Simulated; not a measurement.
**Response to strain in MgS**

The reference is MgS in the rock salt structure (space group Fm-3m, No. 225; a = 5.2297 Å). Axes: x, y, z lie along the cube axes.

Strains are applied to the cell and any free atomic positions relax; under biaxial strain the out-of-plane vector relaxes too.

Calculations: unnamed code, PBE, PAW, cutoff 420 eV, scalar-relativistic without spin-orbit coupling.

```csv
"biaxial strain, plane normal [111], relaxed out of plane (%)",out-of-plane strain (%)
-2.5,1.32
-2.08,1.10
-1.67,0.88
-1.25,0.66
-0.83,?
-0.42,0.22
0,0.00
```

Question: Fit ε⊥ = −νε + γε² (strains in %) to the rows shown and predict the withheld row.

Answer: Least squares on the printed values gives ν = 0.53 (the biaxial Poisson response) and γ = 0.001 (largest residual 0.00 %); this predicts 0.44 %, and the run gives 0.44 %, in agreement.

Stability against distortions was not tested.
